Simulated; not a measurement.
## Migration barriers: Ru vacancy in TiRu (Pm-3m), neutral cell

Defect: Ru vacancy in TiRu (Pm-3m), neutral cell. Computed with PBE, PAW (plane waves to 420 eV).

Cell of 36 host sites held at the relaxed PBE lattice; a 2×2×3 k-point mesh shifted by half a step; Fermi-Dirac width 0.10 eV, spin-restricted; finite-size errors left in. Energies are static. Forms of the defect that were not tried may lie lower.

Barriers: single points on a 3×3×5 k-point mesh shifted by half a step at the bands' geometries (they differ from the bands' own by up to 0.28 eV, and are uncertain by about as much).

| Route | Start site over the lowest site run (eV) | Hop (Å) | Forward barrier (eV) | Backward barrier (eV) | Neighbours at the start | Neighbours at the saddle | Saddle order | Forward, on the band's own sampling (eV) |
|---|---|---|---|---|---|---|---|---|
| one Ru atom jumps into the vacancy from a nearby Ru site | 0.00 | 3.07 | 3.82 | 3.82 | 5 Ru at 3.08; 4 Ti at 2.65, 4 Ti at 2.67 Å | 4 Ti at 2.34 Å | not checked, on a symmetry element | 3.54 |

Paths come from climbing-image nudged elastic band runs.  A band can be held on a symmetry element, so unchecked saddle points there may be too high.

The whole set of runs took around 1.6 core-hours (rough).
